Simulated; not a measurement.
CaClF (space group P4/nmm, No. 129)

```cif
data_Ca2Cl2F2
_chemical_formula_sum 'Ca2 Cl2 F2'
_space_group_name_H-M_alt 'P 1'
_space_group_IT_number 1
_cell_length_a 3.90704
_cell_length_b 3.90704
_cell_length_c 6.95881
_cell_angle_alpha 90.000
_cell_angle_beta 90.000
_cell_angle_gamma 90.000
loop_
_space_group_symop_operation_xyz
  'x, y, z'
loop_
_atom_site_label
_atom_site_type_symbol
_atom_site_fract_x
_atom_site_fract_y
_atom_site_fract_z
_atom_site_occupancy
Ca1 Ca 0.00000 0.50000 0.80699 1
Ca2 Ca 0.50000 0.00000 0.19301 1
Cl1 Cl 0.50000 0.00000 0.64580 1
Cl2 Cl 0.00000 0.50000 0.35420 1
F1 F 0.50000 0.50000 0.00000 1
F2 F 0.00000 0.00000 0.00000 1
```

The values are results of plane-wave PAW DFT at the PBE level (unnamed code 420 eV), no SOC, not measurements. k-mesh 9×9×5 (Γ-centred); smearing 0.05 eV (Fermi–Dirac).

| Quantity | Value |
|---|---|
| Volume per atom | 17.70 Å³ |
| Density | 2.96 g/cm³ |
| Band gap | 5.66 eV, indirect, M–Γ (73 % along) → Γ |
| Electron mass | 1.2 mₑ along c, 0.59 mₑ across |
| Total energy | -1237.142 eV/atom (σ→0; compares only within this code and set-up) |

Effective masses come from finite differences of ±0.01 Å⁻¹. Gaps are read on the SCF mesh and a high-symmetry path. No phonon test of stability was made.
